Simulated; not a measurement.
Consider a periodic stack without vacuum, fcc Cu (1 1 1) on zinc-blende GaSb (1 1 1) (film strained to the substrate, started from cuts of the bulks and a machine-learned relaxation; slabs Ga4Sb4 and Cu15, which can lie off the formulas): substrate slab Ga4Sb4, film Cu15, surface cells [[0, -1], [1, -1]] and [[1, -2], [2, -1]], film strained by -1.2 and -1.2 %, outermost planes Sb/Ga and Cu/Cu as cut, which need not be the usual terminations and can put a slab off its formula. Its start:

```
CELL_PARAMETERS angstrom
      4.39297    -0.00002    -0.01165
      2.19639     3.80420    -0.04675
      1.02715    -1.54747    25.96544
ATOMIC_POSITIONS crystal
  Ga 0.60413 0.70338 0.14167
  Ga 0.86998 0.10608 0.28040
  Ga 0.14275 0.50030 0.41887
  Ga 0.41552 0.91405 0.55731
  Sb 0.67433 0.65156 0.03740
  Sb 0.92147 0.05388 0.17627
  Sb 0.18755 0.45598 0.31506
  Sb 0.46072 0.85055 0.45408
  Cu 0.39412 0.28218 0.63146
  Cu 0.73409 0.60288 0.63091
  Cu 0.05431 0.94212 0.63200
  Cu 0.02621 0.64490 0.71295
  Cu 0.35907 0.97937 0.71436
  Cu 0.69312 0.31205 0.71277
  Cu 0.65866 0.01485 0.79449
  Cu 0.98916 0.34990 0.79474
  Cu 0.32496 0.68037 0.79455
  Cu 0.28729 0.38094 0.87562
  Cu 0.61821 0.72334 0.87632
  Cu 0.96012 0.05044 0.87560
  Cu 0.92824 0.76086 0.95534
  Cu 0.23956 0.10309 0.97049
  Cu 0.58263 0.41208 0.95334
```

The start was prepared with a machine-learned potential and then five steps of PBE relaxation, so it already lies close to the minimum. The result is one local minimum, with the in-plane cell held and forces under 0.04 eV/Å; the film can end far from its bulk form.

The numbers are results of PBE (plane waves to 420 eV, PAW), not measurements. Spin–orbit coupling is left out; the runs are not spin-polarised. Its k-point mesh 8×8×1, Fermi–Dirac width 0.05 eV.

Problem. Read the geometry of the relaxed interface, approximately, off the nearly relaxed start above: area, period, heights and contacts.

Solution. 
| Quantity | Result |
|---|---|
| interface area | 16.7 Å² |
| period | 25.94 Å |
| heights between the nearest atoms of the two slabs at the two interfaces | 1.93 and 1.73 Å |
| Cu–Sb contacts across the interfaces within 1.22 times the sum of covalent radii | 4, mean 2.67 Å |
| Cu–Ga contacts across the interfaces within 1.22 times the sum of covalent radii | 3, mean 2.44 Å |
